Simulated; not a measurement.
Abridged output:

```
Relaxation: its limit of steps is 60 (relax.max_steps)
Pseudopotential: Al, paw, valence charge 3
Pseudopotential: Ni, paw, valence charge 18
Crystal: 2 atoms, lattice volume = 23.509 Å³
Basis set: ecut = 420 eV, 461 PW (Γ), exchange–correlation on 40×40×40 points (8 copies of the dense FFT grid, shifted against one another)
Bands: 15, of which v1, the nominal top of the filled ones, is band 11 counted from 1 (10 counted from 0)
Symmetry: 48 space group operations
k-points: 165 of 4096
Functional: x = pbe(κ = 0.804, μ = 0.2195149727645171), c = pbe(β = 0.06672455060314922)
SCF iter   1: F=—  HF=-6378.523520 eV  |F-HF|=—  |Δ(HF+E_count)|=         —  Δρ=2.49e-3  dr2=7.59e-4  ethr=1.77e-3  ⟨swp⟩=4.9  Hψ=11454  notcnv=0
SCF iter   2: F=—  HF=-6378.523535 eV  |F-HF|=—  |Δ(HF+E_count)|=   1.51e-5  Δρ=1.35e-3  dr2=2.64e-4  ethr=3.62e-6  ⟨swp⟩=2.5  Hψ=5163  notcnv=0
SCF 1 converged in 6 iterations: F = -6378.523619 eV  dr2 = 8.14e-11
relax step   1: F+E_penalty+E_count = -6378.52361915 eV  Δ(F+E_penalty+E_count) = +0.000e0 eV  max|allowed force component| = 1.608e-28 eV/Å  Δτ_max = 0.0000 Å  P = +5.010 GPa  Ω = 23.509 Å³  (6 SCF iters, dr2 threshold 1.00e-7 eV, accepted)
[... steps on the carried basis left out ...]
relax step   4: F+E_penalty+E_count = -6378.51134445 eV  Δ(F+E_penalty+E_count) = +1.242e-4 eV  max|allowed force component| = 2.735e-29 eV/Å  Δτ_max = 0.0000 Å  P = +7.516 GPa  Ω = 23.195 Å³  stress off target by 1.63e-2 GPa  SCF on the basis re-selected at this cell (its energy is not comparable with the rows above)  (9 SCF iters)
SCF converged after 9 iterations
Free energy (F): -6378.511344 eV
Internal energy: -6378.504983 eV  (E = F + TS)
E sigma→0 (E₀):  -6378.508164 eV
Entropy (-TS):   -0.006361 eV (-3.181 meV/atom)
Fermi energy:    14.517392 eV
--- Forces (eV/Å), atoms counted from 1 ---
  atom   1  Al     0.00000000    -0.00000000    -0.00000000
  atom   2  Ni    -0.00000000     0.00000000    -0.00000000
--- Stress (GPa, compression-positive) ---
        7.516309      -0.000000      -0.000000
       -0.000000       7.516309       0.000000
       -0.000000       0.000000       7.516309
  P = ⅓ Tr σ = 7.5163 GPa (75.163 kbar)
--- Relaxed structure (3 steps of the walk, 3 accepted, 1 SCFs on fresh bases) ---
  cell:  # Å, volume = 23.1947 Å³
    - [2.851868939221742, 4.172848212839011e-34, 2.246918268451775e-34]
    - [2.888894916580854e-34, 2.851868939221742, 2.407412430484045e-35]
    - [1.925929944387236e-34, 8.024708101613482e-36, 2.851868939221742]
  atoms:
    - { symbol: Al, position: [1.2045284054061185e-34, 5.602457699544147e-36, 5.602457699564527e-36] }
    - { symbol: Ni, position: [0.5, 0.5, 0.5] }
```

Q: What was computed, and what are the main results?

A: AlNi in the CsCl type structure (space group Pm-3m, No. 221), 2 atoms in the cell, with PBE, no SOC. The last SCF converged to F = -6378.511344 eV, or -3189.2557 eV per atom, at a pressure of 7.52 GPa. The total energy compares only with runs of the same code, potentials and settings.

Each relaxation kept the symmetry of its starting cell; stability was not tested. Run without spin polarisation: AlNi.

Keys are those of the program.
